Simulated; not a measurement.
Smallest direct gap on the k points sampled of PbS (Cmcm, No. 63, 4 atoms in the cell; start mp-1018115; high-pressure phase) at several levels of theory

No measured value is used here.

```csv
level (code),value (eV)
dielectric-dependent PBEsol hybrid,1.25
HSE06,1.61
PBE0,2.19
r²SCAN0,2.46
```

At all four levels the smallest gap is indirect and slightly lower: dielectric-dependent PBEsol hybrid 1.24 eV, HSE06 1.58 eV, PBE0 2.17 eV, r²SCAN0 2.38 eV. Computed values are for a static lattice. Levels without +SOC have no spin–orbit coupling; where heavier elements are present it shifts gaps, mostly down, and can invert bands.  Values are at the PBEsol cell. Cutoffs differ between the levels. The program's density-functional and Hartree–Fock values are scalar-relativistic unless marked +SOC, with PAW data made under PBE.

A start named mp-… is a Materials Project structure, which need not be a measured phase.

The program is an electronic-structure code.
